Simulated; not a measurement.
```yaml
crystal:
  lattice:
    - [3.87812, 0.00000, 0.00000]
    - [0.00000, 3.87812, 0.00000]
    - [0.00000, 0.00000, 50.79898]
  atoms:
    - { symbol: Ba, position: [0.00000, 0.00000, 0.00154] }
    - { symbol: O, position: [0.50000, 0.50000, 0.99105] }
    - { symbol: Ba, position: [0.50000, 0.50000, 0.06113] }
    - { symbol: O, position: [0.00000, 0.00000, 0.05782] }
    - { symbol: Ba, position: [0.00000, 0.00000, 0.11628] }
    - { symbol: O, position: [0.50000, 0.50000, 0.11234] }
    - { symbol: Ba, position: [0.50000, 0.50000, 0.17203] }
    - { symbol: O, position: [0.00000, 0.00000, 0.16955] }
    - { symbol: Ba, position: [0.00000, 0.00000, 0.22694] }
    - { symbol: O, position: [0.50000, 0.50000, 0.22553] }
    - { symbol: Ba, position: [0.50000, 0.50000, 0.28170] }
    - { symbol: O, position: [0.00000, 0.00000, 0.28170] }
    - { symbol: Ba, position: [0.00000, 0.00000, 0.33646] }
    - { symbol: O, position: [0.50000, 0.50000, 0.33787] }
    - { symbol: Ba, position: [0.50000, 0.50000, 0.39137] }
    - { symbol: O, position: [0.00000, 0.00000, 0.39386] }
    - { symbol: Ba, position: [0.00000, 0.00000, 0.44712] }
    - { symbol: O, position: [0.50000, 0.50000, 0.45107] }
    - { symbol: Ba, position: [0.50000, 0.50000, 0.50228] }
    - { symbol: O, position: [0.00000, 0.00000, 0.50559] }
    - { symbol: Ba, position: [0.00000, 0.00000, 0.56186] }
    - { symbol: O, position: [0.50000, 0.50000, 0.57235] }
    - { symbol: Sc, position: [0.50000, 0.50000, 0.61346] }
    - { symbol: As, position: [0.00000, 0.00000, 0.62124] }
    - { symbol: Sc, position: [0.00000, 0.00000, 0.67406] }
    - { symbol: As, position: [0.50000, 0.50000, 0.67281] }
    - { symbol: Sc, position: [0.50000, 0.50000, 0.72713] }
    - { symbol: As, position: [0.00000, 0.00000, 0.72801] }
    - { symbol: Sc, position: [0.00000, 0.00000, 0.78170] }
    - { symbol: As, position: [0.50000, 0.50000, 0.78170] }
    - { symbol: Sc, position: [0.50000, 0.50000, 0.83628] }
    - { symbol: As, position: [0.00000, 0.00000, 0.83539] }
    - { symbol: Sc, position: [0.00000, 0.00000, 0.88935] }
    - { symbol: As, position: [0.50000, 0.50000, 0.89059] }
    - { symbol: Sc, position: [0.50000, 0.50000, 0.94994] }
    - { symbol: As, position: [0.00000, 0.00000, 0.94216] }
```

The numbers are results of PBE (plane waves to 420 eV, PAW), not measurements. No spin–orbit coupling. Its k-point mesh 10×10×1, Fermi–Dirac width 0.05 eV.

Problem. This cell holds two materials in layers. Name them, and give its gap.

Solution. A (001) superlattice of 11 layers of BaO and 7 of ScAs (both in the rock salt type), in-plane lattice that of ScAs; the cell holds Ba11O11Sc7As7.
| Item | Value |
|---|---|
| PBE gap of the superlattice by band count | none or nearly none, so that it is metallic at this level |
| band offsets | not given, since the middle of a layer isn't like its bulk (the averaged potential bends, or planes rumple or pair) |
